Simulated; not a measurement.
Abridged output:

```
Pseudopotential: Te, paw, valence charge 16
Pseudopotential: Si, paw, valence charge 4
Crystal: 3 atoms, lattice volume = 90.879 Å³
Basis set: ecut = 500 eV, 2265 PW (Γ), exchange–correlation on 240×240×240 points (64 copies of the dense FFT grid, shifted against one another)
Bands: 22, of which v1, the nominal top of the filled ones, is band 18 counted from 1 (17 counted from 0)
Symmetry: 12 space group operations
k-points: 288 of 2744
Functional: x = r2scan, c = r2scan + rvv10(b = 11.95, C = 0.0093); τ floored in thin density (d = 2e-4 eV/Å³)
SCF iter   1: F=—  HF=-14624.002770 eV  |F-HF|=—  |Δ(HF+E_count)|=         —  Δρ=4.13e-3  dr2=3.86e-2  dr2_τ=6.06e-3  ethr=1.77e-3  ⟨swp⟩=6.7  Hψ=32941  notcnv=0
SCF iter   2: F=—  HF=-14624.033217 eV  |F-HF|=—  |Δ(HF+E_count)|=   3.04e-2  Δρ=1.22e-3  dr2=4.53e-3  dr2_τ=8.50e-5  ethr=1.07e-4  ⟨swp⟩=3.0  Hψ=12828  notcnv=0
SCF 1 converged in 8 iterations: F = -14624.032851 eV  dr2 = 9.48e-12
SCF converged after 8 iterations
Free energy (F): -14624.032851 eV
Internal energy: -14624.021577 eV  (E = F + TS)
E sigma→0 (E₀):  -14624.027214 eV
Entropy (-TS):   -0.011274 eV (-3.758 meV/atom)
Fermi energy:    7.336676 eV
--- Forces (eV/Å), atoms counted from 1 ---
  atom   1  Te     0.00000000    -0.00000000    -0.00012305
  atom   2  Si     0.00000000     0.00000000    -0.00000000
  atom   3  Te    -0.00000000     0.00000000     0.00012305
--- Stress (GPa, compression-positive) ---
       -0.002165       0.000000       0.000000
        0.000000      -0.002165      -0.000000
        0.000000      -0.000000      -0.005588
  P = ⅓ Tr σ = -0.0033 GPa (-0.033 kbar)
```

Problem. What was computed, and what are the main results?

Solution. SiTe2, 3 atoms in the cell, with the program, r2SCAN+rVV10, PAW, cutoff 500 eV, no SOC. The last SCF converged to F = -14624.032851 eV, or -4874.6776 eV per atom, at a pressure of 0.00 GPa. The total energy compares only with runs of the same code, potentials and settings.

Stability against distortions was not tested. All final runs are without spin polarisation. The cell was made from SiTe2 in the CdI2 type structure (space group P-3m1, No. 164; a model cell; layered, stacked along the Cartesian z axis) by this change: the layers are restacked (one layer a cell, next layer shifted by a/√3 the other way, start R-3m; a/√3 is a third of the long diagonal of a hexagonal layer's cell, and shifts in brackets are in units of the in-plane vectors) and relaxed.
